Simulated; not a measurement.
Defect: C vacancy in Be2C (Fm-3m), charge state +2. These are PBE, PAW (plane waves to 420 eV) values and carry that method's errors.

Cell of 96 host sites held at the relaxed PBE lattice; a 2×2×2 k-point mesh shifted by half a step; Fermi-Dirac width 0.01 eV, spin-restricted; finite-size errors left in. Static, classical nuclei. The charge state is imposed; whether it is stable for some Fermi level was not computed. Forms of the defect that were not tried may lie lower.

The step: one C atom jumps into the vacancy from a nearby C site. Atoms about the jump, Cartesian Å from the middle of the jump, before and after:

```json
[
 {"atom": "C1", "x0": "0.00", "y0": "1.06", "z0": "-1.06", "x1": "0.00", "y1": "-1.06", "z1": "1.06"},
 {"atom": "Be2", "x0": "-1.14", "y0": "0.06", "z0": "-0.06", "x1": "-1.14", "y1": "-0.06", "z1": "0.06"},
 {"atom": "Be3", "x0": "1.14", "y0": "0.06", "z0": "-0.06", "x1": "1.14", "y1": "-0.06", "z1": "0.06"},
 {"atom": "Be4", "x0": "1.14", "y0": "-2.22", "z0": "-0.06", "x1": "1.08", "y1": "-2.18", "z1": "0.00"},
 {"atom": "Be5", "x0": "-1.08", "y0": "0.00", "z0": "-2.18", "x1": "-1.14", "y1": "-0.06", "z1": "-2.22"},
 {"atom": "Be6", "x0": "1.08", "y0": "0.00", "z0": "-2.18", "x1": "1.14", "y1": "-0.06", "z1": "-2.22"},
 {"atom": "Be7", "x0": "-1.14", "y0": "-2.22", "z0": "-0.06", "x1": "-1.08", "y1": "-2.18", "z1": "0.00"},
 {"atom": "Be8", "x0": "-1.08", "y0": "2.18", "z0": "0.00", "x1": "-1.14", "y1": "2.22", "z1": "0.06"},
 {"atom": "Be9", "x0": "1.14", "y0": "0.06", "z0": "2.22", "x1": "1.08", "y1": "0.00", "z1": "2.18"},
 {"atom": "Be10", "x0": "-1.14", "y0": "0.06", "z0": "2.22", "x1": "-1.08", "y1": "0.00", "z1": "2.18"},
 {"atom": "Be11", "x0": "1.08", "y0": "2.18", "z0": "0.00", "x1": "1.14", "y1": "2.22", "z1": "0.06"},
 {"atom": "C12", "x0": "2.14", "y0": "-1.08", "z0": "-1.06", "x1": "2.14", "y1": "-1.06", "z1": "-1.08"},
 {"atom": "C13", "x0": "-2.14", "y0": "-1.08", "z0": "-1.06", "x1": "-2.14", "y1": "-1.06", "z1": "-1.08"},
 {"atom": "C14", "x0": "2.14", "y0": "1.06", "z0": "1.08", "x1": "2.14", "y1": "1.08", "z1": "1.06"},
 {"atom": "C15", "x0": "-2.14", "y0": "1.06", "z0": "1.08", "x1": "-2.14", "y1": "1.08", "z1": "1.06"},
 {"atom": "Be16", "x0": "-1.08", "y0": "-2.16", "z0": "-2.18", "x1": "-1.08", "y1": "-2.18", "z1": "-2.16"},
 {"atom": "Be17", "x0": "1.08", "y0": "-2.16", "z0": "-2.18", "x1": "1.08", "y1": "-2.18", "z1": "-2.16"},
 {"atom": "Be18", "x0": "1.08", "y0": "2.18", "z0": "2.16", "x1": "1.08", "y1": "2.16", "z1": "2.18"},
 {"atom": "Be19", "x0": "-1.08", "y0": "2.18", "z0": "2.16", "x1": "-1.08", "y1": "2.16", "z1": "2.18"},
 {"atom": "Be20", "x0": "-1.14", "y0": "-2.22", "z0": "2.22", "x1": "-1.09", "y1": "-2.17", "z1": "2.17"},
 {"atom": "Be21", "x0": "1.09", "y0": "2.17", "z0": "-2.17", "x1": "1.14", "y1": "2.22", "z1": "-2.22"},
 {"atom": "Be22", "x0": "1.14", "y0": "-2.22", "z0": "2.22", "x1": "1.09", "y1": "-2.17", "z1": "2.17"},
 {"atom": "Be23", "x0": "-1.09", "y0": "2.17", "z0": "-2.17", "x1": "-1.14", "y1": "2.22", "z1": "-2.22"},
 {"atom": "C24", "x0": "0.00", "y0": "-3.22", "z0": "-1.06", "x1": "0.00", "y1": "-3.25", "z1": "-1.08"},
 {"atom": "C25", "x0": "0.00", "y0": "-1.08", "z0": "-3.25", "x1": "0.00", "y1": "-1.06", "z1": "-3.22"},
 {"atom": "Be26", "x0": "-3.26", "y0": "0.00", "z0": "0.00", "x1": "-3.26", "y1": "0.00", "z1": "0.00"},
 {"atom": "Be27", "x0": "3.26", "y0": "0.00", "z0": "0.00", "x1": "3.26", "y1": "0.00", "z1": "0.00"},
 {"atom": "C28", "x0": "0.00", "y0": "1.06", "z0": "3.22", "x1": "0.00", "y1": "1.08", "z1": "3.25"},
 {"atom": "C29", "x0": "0.00", "y0": "3.25", "z0": "1.08", "x1": "0.00", "y1": "3.22", "z1": "1.06"},
 {"atom": "Be30", "x0": "3.26", "y0": "-2.16", "z0": "0.00", "x1": "3.25", "y1": "-2.17", "z1": "0.01"},
 {"atom": "Be31", "x0": "-3.25", "y0": "0.01", "z0": "-2.17", "x1": "-3.26", "y1": "0.00", "z1": "-2.16"},
 {"atom": "Be32", "x0": "-3.26", "y0": "-2.16", "z0": "0.00", "x1": "-3.25", "y1": "-2.17", "z1": "0.01"},
 {"atom": "Be33", "x0": "3.25", "y0": "0.01", "z0": "-2.17", "x1": "3.26", "y1": "0.00", "z1": "-2.16"},
 {"atom": "Be34", "x0": "3.26", "y0": "0.00", "z0": "2.16", "x1": "3.25", "y1": "-0.01", "z1": "2.17"},
 {"atom": "Be35", "x0": "-3.25", "y0": "2.17", "z0": "-0.01", "x1": "-3.26", "y1": "2.16", "z1": "0.00"},
 {"atom": "Be36", "x0": "-3.26", "y0": "0.00", "z0": "2.16", "x1": "-3.25", "y1": "-0.01", "z1": "2.17"},
 {"atom": "Be37", "x0": "3.25", "y0": "2.17", "z0": "-0.01", "x1": "3.26", "y1": "2.16", "z1": "0.00"},
 {"atom": "C38", "x0": "2.14", "y0": "-3.22", "z0": "1.08", "x1": "2.16", "y1": "-3.25", "z1": "1.08"},
 {"atom": "C39", "x0": "-2.16", "y0": "1.08", "z0": "-3.25", "x1": "-2.14", "y1": "1.08", "z1": "-3.22"},
 {"atom": "C40", "x0": "-2.14", "y0": "-3.22", "z0": "1.08", "x1": "-2.16", "y1": "-3.25", "z1": "1.08"},
 {"atom": "C41", "x0": "2.16", "y0": "1.08", "z0": "-3.25", "x1": "2.14", "y1": "1.08", "z1": "-3.22"}
]
```

Give the saddle-point geometry and the barrier.


```tsv
atom	x	y	z
C1	-0.01	-0.02	-0.01
Be2	-1.55	-0.01	0.02
Be3	1.54	0.01	0.00
Be4	1.09	-2.13	-0.06
Be5	-1.10	-0.07	-2.12
Be6	1.09	-0.07	-2.13
Be7	-1.11	-2.14	-0.06
Be8	-1.10	2.13	0.07
Be9	1.09	0.07	2.14
Be10	-1.11	0.06	2.15
Be11	1.10	2.15	0.07
C12	2.27	-1.11	-1.11
C13	-2.28	-1.11	-1.10
C14	2.27	1.11	1.11
C15	-2.28	1.11	1.12
Be16	-1.11	-2.18	-2.18
Be17	1.09	-2.18	-2.18
Be18	1.09	2.18	2.18
Be19	-1.11	2.18	2.18
Be20	-1.11	-2.22	2.22
Be21	1.10	2.21	-2.21
Be22	1.10	-2.22	2.22
Be23	-1.11	2.21	-2.21
C24	-0.01	-3.22	-1.07
C25	-0.01	-1.08	-3.21
Be26	-3.39	0.00	0.00
Be27	3.38	0.00	0.00
C28	-0.01	1.07	3.22
C29	-0.01	3.21	1.08
Be30	3.26	-2.18	0.00
Be31	-3.27	0.00	-2.18
Be32	-3.27	-2.18	0.00
Be33	3.26	0.00	-2.18
Be34	3.26	0.00	2.19
Be35	-3.27	2.18	0.01
Be36	-3.27	0.00	2.19
Be37	3.26	2.18	0.01
C38	2.12	-3.22	1.08
C39	-2.13	1.07	-3.21
C40	-2.13	-3.22	1.08
C41	2.12	1.07	-3.22
```
It lies 7.09 eV above the start and 7.09 eV above the end. The saddle point's order was not checked, and it lies on a symmetry element of the cell, where a band can be held.
